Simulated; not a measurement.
Cost and result by functional for the adsorption energy of H on the 1x1 (111) surface of fcc Pd, one in a 2x2 cell, started at the site 'bridge Pd-Pd (span 2.8 Å)', in the program (plane waves, PAW). Single points on the PBE structure, on one kind of machine; costs are rough ratios of the slab run's core time (references not counted) to the cheapest single point. r2SCAN's cost holds its higher cutoff (500 against 420 eV). Differences are taken against r2SCAN for comparison alone: no measured value is at hand, so the table doesn't rank accuracy.

Model: 17-atom slab, 6.8 Å thick at the start under the adsorbate (thin: gaps and levels are the slab's own), 6x6x1 mesh, Fermi-Dirac 0.1 eV, dipole correction, 8 atoms held, the rest relaxed; symmetry of the start imposed; no spin, no spin-orbit, no U, no dispersion correction. At the end it is bonded to 3 Pd. In PBE it is, or lies within 0.03 eV of, the lowest of the starts that converged. These notes are the PBE run's. Adsorption energies are against ½ H2(g). A negative adsorption energy means that the adsorbate is more stable on the surface than in its reference.

| functional | relative cost | adsorption energy (eV) | less r2SCAN (eV) |
|---|---|---|---|
| RPBE | 1 | -0.45 | 0.26 |
| r2SCAN | 3 | -0.70 | 0.00 |
| PBE (the relaxed run's value) | – | -0.62 | 0.08 |

The values span 0.26 eV, while the single points' costs differ by a factor of roughly 3. Differences are of unrounded values.

The program is a first-principles code.
